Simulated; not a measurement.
A run: PbTiO3 with a change (pressure 4.2 GPa); plane-wave PAW DFT at the PBEsol level (420 eV), spin-orbit coupling left out.

Input:

Input:
```yaml
crystal:
  lattice:
    - [3.8749306697, 0, 0]
    - [0, 3.8749306697, 0]
    - [0, 0, 4.0918464704]
  atoms:
    - { symbol: Ti, position: [0.5, 0.5, 0.4568975806] }
    - { symbol: Pb, position: [0, 0, -0.0103451299] }
    - { symbol: O, position: [0.5, 0.5, 0.8926039111] }
    - { symbol: O, position: [0.5, 0, 0.3834218191] }
    - { symbol: O, position: [0, 0.5, 0.3834218191] }
basis: { ecutwfc: 420, ecutrho_ratio: 4, xc_grid: 2, fft_grid_basis: typed }
kpoints: { mp_grid: { grid: [9, 9, 8] } }
hamiltonian:
  xc: pbesol
  dispersion: none
  pseudopotentials: { kind: paw }
scf: { occupations: { method: fermi_dirac, width: 0.05 } }
relax: { f_tol: 0.01, max_steps: 60, cell: { stress_tol: 0.02, p_target: 4.2 } }
output: { forces: true, stress: true }
checkpoint: { write: state.ck, write_every: 1000 }
```

Output (explanatory and most iteration lines left out):

```
Relaxation: its limit of steps is 60 (relax.max_steps)
Pseudopotential: Ti, paw, valence charge 12
Pseudopotential: Pb, paw, valence charge 14
Pseudopotential: O, paw, valence charge 6
Crystal: 5 atoms, lattice volume = 61.439 Å³
Basis set: ecut = 420 eV, 1213 PW (Γ), exchange–correlation on 54×54×60 points (8 copies of the dense FFT grid, shifted against one another)
Bands: 27, of which v1, the nominal top of the filled ones, is band 22 counted from 1 (21 counted from 0)
Symmetry: 8 space group operations
Space group: P4mm (ITA 99), of the structure as read, at distance tolerance 3.9e-5 Å
k-points: 75 of 648 (time reversal used)
Functional: x = pbesol(κ = 0.804, μ = 0.12345679012345678), c = pbesol(β = 0.046)
SCF iter   1: F=—  HF=-15915.622759 eV  |F-HF|=—  |Δ(HF+E_count)|=         —  Δρ=1.81e-2  dr2=1.71e-1  ethr=1.77e-3  ⟨swp⟩=6.5  Hψ=9784  notcnv=0
SCF iter   2: F=—  HF=-15915.585901 eV  |F-HF|=—  |Δ(HF+E_count)|=   3.69e-2  Δρ=4.56e-3  dr2=1.39e-2  ethr=3.89e-4  ⟨swp⟩=2.4  Hψ=3620  notcnv=0  defer=60
SCF 1 converged in 6 iterations: F = -15915.583277 eV  dr2 = 6.22e-8
relax step   1: F+E_penalty+E_count = -15915.58327670 eV  Δ(F+E_penalty+E_count) = +0.000e0 eV  max|allowed force component| = 2.136e-4 eV/Å  Δτ_max = 0.0000 Å  P = +1.799 GPa  Ω = 61.439 Å³  (6 SCF iters, dr2 threshold 1.00e-7 eV, accepted)
[... steps on the carried basis left out ...]
relax step  11: F+E_penalty+E_count = -15915.55779347 eV  Δ(F+E_penalty+E_count) = +3.480e-4 eV  max|allowed force component| = 7.173e-4 eV/Å  Δτ_max = 0.0000 Å  P = +4.196 GPa  Ω = 60.036 Å³  stress off target by 1.92e-2 GPa  SCF on the basis re-selected at this cell (its energy is not comparable with the rows above)  (6 SCF iters)
SCF converged after 6 iterations
Free energy (F): -15915.557793 eV
Internal energy: -15915.557793 eV  (E = F + TS)
E sigma→0 (E₀):  -15915.557793 eV
Fermi energy:    11.872948 eV
--- Forces (eV/Å), atoms counted from 1 ---
  atom   1  Ti    -0.00000000    -0.00000000     0.00071580
  atom   2  Pb    -0.00000000    -0.00000000    -0.00027785
  atom   3  O     -0.00000000    -0.00000000    -0.00070576
  atom   4  O      0.00000000     0.00000000     0.00013015
  atom   5  O     -0.00000000     0.00000000     0.00013015
--- Stress (GPa, compression-positive) ---
        4.203999       0.000000      -0.000000
        0.000000       4.203999       0.000000
       -0.000000       0.000000       4.180840
  P = ⅓ Tr σ = 4.1963 GPa (41.963 kbar)
--- Relaxed structure (9 steps of the walk, 9 accepted, 2 SCFs on fresh bases) ---
  cell:  # Å, volume = 60.0358 Å³
    - [3.8706341807794797, 0.0, 3.782555857739513e-33]
    - [0.0, 3.8706341807794797, 0.0]
    - [3.994300583649039e-33, 0.0, 4.007247751761983]
  atoms:
    - { symbol: Ti, position: [0.5, 0.5, 0.4514185837508935] }
    - { symbol: Pb, position: [6.051255898916502e-34, 0.0, -0.021620993098849087] }
    - { symbol: O, position: [0.5, 0.5, 0.9002135929746696] }
    - { symbol: O, position: [0.5, 0.0, 0.387994408186643] }
    - { symbol: O, position: [-1.0313228739426485e-34, 0.5, 0.387994408186643] }
```

With Pb present, leaving out spin-orbit coupling can change the band edges. Load acts through the strain it causes; cell and atoms are relaxed under it. No phonon test of stability was made. All final runs are without spin polarisation. The cell was made from PbTiO3 (space group P4mm, No. 99) by this change: pressure 4.2 GPa.
